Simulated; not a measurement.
We consider chalcopyrite LiInTe2, described by PBE-D3(BJ) (plane waves, PAW).

Numerical settings: plane-wave cutoff 520 eV, 8×8×8 k mesh, Fermi–Dirac smearing 0.01 eV, scalar-relativistic PAW data made under PBE.

Energies at three volumes about the minimum:

| V (Å³/atom) | E − E_lowest (meV/atom) |
|---|---|
| 31.342 | 1.16 |
| 31.982 | 0.00 |
| 32.621 | 1.08 |

Task: Fit a parabola by hand: where is the minimum, and what is the bulk modulus?

Result: Slopes: (0.00 − 1.16)/(31.982 − 31.342) = -1.812 and (1.08 − 0.00)/(32.621 − 31.982) = 1.690 meV/Å³. Curvature E″ = 2 × (1.690 − (-1.812))/(32.621 − 31.342) = 5.476 meV/Å⁶. From the middle of the first interval, the slope vanishes at V0 = 31.6620 − (-1.812)/5.476 = 31.993 Å³/atom. B = V0 E″ = 31.993 × 5.476 meV/Å³ × 0.1602 GPa per meV/Å³ = 28.1 GPa. The full Birch–Murnaghan fit to all volumes gives V0 = 31.981 Å³/atom and B0 = 27.9 GPa.

Shape and atoms are relaxed at each volume.

Measured, for comparison: equilibrium volume per atom 31.88 Å³/atom (temperature not stated, not corrected to a static lattice, from a published cell, temperature and pressure not stated; as tabulated in Ma and Brik (2014), arXiv:1410.7489). Computed less measured: equilibrium volume per atom +0.3 %.
